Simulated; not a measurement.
**Hypothetical I4_132 Sb, response to strain**

Start from Sb (space group I4_132, No. 214; a = 8.0933 Å; a hypothetical phase, not in the database extracts checked; relaxed with 0.1 eV smearing). Axes: x, y, z lie along the cube axes.

Strains are applied to the cell and any free atomic positions relax; under biaxial strain the out-of-plane vector relaxes too.

Levels (PAW): PBE (420 eV, no spin-orbit coupling); PBEsol (420 eV, spin-orbit coupling left out).

The base cell above is that of PBE; each level relaxes its own structures.

Notes on the quantities. energy relative to the base: free energy F.

| case | energy relative to the base, PBE | energy relative to the base, PBEsol |
|---|---|---|
| biaxial strain +1.32 %, plane normal [001], relaxed out of plane | -0.5 meV/atom | [?] |
| biaxial strain +0.66 %, plane normal [110], relaxed out of plane | 0.0 meV/atom | 0.0 meV/atom |
| isotropic strain −2.05 % | +16 meV/atom | [?] |
| tensor shear ε_xy = −1.92 % | +0.1 meV/atom | 0.0 meV/atom |

Question: What belongs in the blanks?

Answer: 
- biaxial strain +1.32 %, plane normal [001], relaxed out of plane, energy relative to the base, PBEsol: -0.5 meV/atom
- isotropic strain −2.05 %, energy relative to the base, PBEsol: +17 meV/atom

The two levels differ by at most about 0.9 meV/atom. Near ties aside, they put the cases in the same order.

The cubic base is held by its symmetry and is not a true minimum: biaxial strain in the (001) plane, with the out-of-plane vector relaxed, lowers the energy slightly at both levels. No phonon test of stability was made.
